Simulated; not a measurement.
# Effect of Si → Ni on MnSi

Base system: MnSi (space group P2_13, No. 198; a = 4.557 Å; ferromagnetic).

Perturbation: Ni takes the place of Si on all its sites, then cell and atoms are relaxed.

The values are results of r2SCAN, PAW, 500 eV (without spin-orbit coupling), not measurements. Γ-centred 10×10×10 mesh, Fermi–Dirac width 0.05 eV.

| quantity | base | changed | shift |
|---|---|---|---|
| volume per atom | 11.83 Å³ | 12.72 Å³ | +0.899 Å³ |
| density | 5.83 g/cm³ | 7.41 g/cm³ | +1.585 g/cm³ |
| lattice parameter a | 4.557 Å | 4.669 Å | +0.1127 Å |
| space group | P2_13 (No. 198) | P2_13 (No. 198) | – |
| shortest interatomic distance | 2.319 Å | 2.478 Å | +0.159 Å |
| band gap | zero | zero | – |
| magnetic state | ferromagnetic | ferromagnetic | – |
| largest site moment | 2.19 μB | 3.70 μB | +1.51 μB |

The magnetic state is the one reached from the starting moments; the real material's order can differ, and small cells can't hold many antiferromagnetic ones. Stability against distortions was not tested. As relaxed here, MnNi is a hypothetical phase, not in the database extracts checked.
